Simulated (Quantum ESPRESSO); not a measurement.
Quantum ESPRESSO run on a (111) slab of Tl (cut from a parent of space group no. 194; 12 atoms in the cell): self-consistent single point.

Method of the run: PBE, PseudoDojo standard norm-conserving (PBE) pseudopotentials (plane waves; Quantum ESPRESSO).

```
CELL_PARAMETERS angstrom
      6.11815     0.00000     0.00000
      3.05907     5.97024     0.00000
      0.00000     0.00000    21.18720
ATOMIC_POSITIONS crystal
  Tl 0.87139 0.09055 0.32261
  Tl 0.76618 0.63431 0.28319
  Tl 0.41515 0.00304 0.40145
  Tl 0.30993 0.54680 0.36203
  Tl 0.95890 0.91553 0.48029
  Tl 0.85369 0.45928 0.44087
  Tl 0.50266 0.82801 0.55913
  Tl 0.39745 0.37177 0.51971
  Tl 0.04642 0.74050 0.63797
  Tl 0.94120 0.28426 0.59855
  Tl 0.59017 0.65299 0.71681
  Tl 0.48496 0.19675 0.67739
```

Reference input (self-consistent single point, DFT, PBE, plane waves, PseudoDojo standard norm-conserving (PBE) pseudopotentials): ecutwfc = 65 Ry; occupations = smearing; smearing = mp; degauss = 0.0036749 Ry; potentials = {Tl: Tl.upf}; K_POINTS = automatic 4 3 1 0 0 0; conv_thr = 1e-10 Ry; mixing_beta = 0.3. This run's input differs from it in these lines:

```diff
@@ -12,3 +12,3 @@
     ntyp = 1
-    ecutwfc = 65
+    ecutwfc = 32
     occupations = 'smearing'
```

The program printed (abridged):

```
     Self-consistent Calculation

     iteration #  1     ecut=    32.00 Ry     beta= 0.30

     Threshold (ethr) on eigenvalues was too large:
     Diagonalizing with lowered threshold

     negative rho (up, down):  3.453E-03 0.000E+00

     total energy              =   -1450.37543499 Ry
     estimated scf accuracy    <       0.58078421 Ry

     iteration #  2     ecut=    32.00 Ry     beta= 0.30

     negative rho (up, down):  2.855E-03 0.000E+00

     total energy              =   -1450.36082597 Ry
     estimated scf accuracy    <       1.30562276 Ry

     iteration #  3     ecut=    32.00 Ry     beta= 0.30

     negative rho (up, down):  7.653E-04 0.000E+00

     total energy              =   -1450.46687938 Ry
     estimated scf accuracy    <       0.07770603 Ry

   [... 12 blocks of this kind left out ...]

     iteration # 16     ecut=    32.00 Ry     beta= 0.30

     total energy              =   -1450.48274392 Ry
     estimated scf accuracy    <          1.4E-09 Ry

     iteration # 17     ecut=    32.00 Ry     beta= 0.30
     End of self-consistent calculation

     the Fermi energy is     2.8933 ev

!    total energy              =   -1450.48274392 Ry
     estimated scf accuracy    <          3.6E-11 Ry
     smearing contrib. (-TS)   =       0.00013158 Ry
     internal energy E=F+TS    =   -1450.48287550 Ry

     convergence has been achieved in  17 iterations

     Forces acting on atoms (cartesian axes, Ry/au):

     atom    1 type  1   force =    -0.00266896    0.00018409    0.00100386
     atom    2 type  1   force =     0.00272329    0.00081526    0.01034262
     atom    3 type  1   force =     0.00191276    0.00301515   -0.00291739
     atom    4 type  1   force =    -0.00375648   -0.00029519   -0.00439357
     atom    5 type  1   force =     0.00017322    0.00292428   -0.00037904
   [... lines left out ...]

     Total force =     0.019440     Total SCF correction =     0.000023

          total   stress  (Ry/bohr**3)                   (kbar)     P=     -457.85
  -0.00310040   0.00000351   0.00000337         -456.09        0.52        0.50
   0.00000351  -0.00311699  -0.00000828            0.52     -458.53       -1.22
   0.00000337  -0.00000828  -0.00311973            0.50       -1.22     -458.93

   JOB DONE.
```

The run converged in 17 iterations. Against the reference run the free energy goes up by 3.49 eV/atom and the largest force goes from 0.266 to 0.276 eV/Å. The pressure goes from -3.39 to -457.85 kbar: at 32 Ry the basis is far from converged, and nearly all of the printed stress is an artefact of the low cutoff (Pulay stress), not a real strain of the slab.

The starting cell comes from a database of computed structures (which also holds hypothetical and non-ambient phases and stackings), without a prior relaxation at this level. The slab is cut from that crystal, and its faces are unrelaxed. Its lattice was rescaled in the plane by a random factor within 2.5 % of one.

Cost on one core of a shared machine: roughly 9 min.
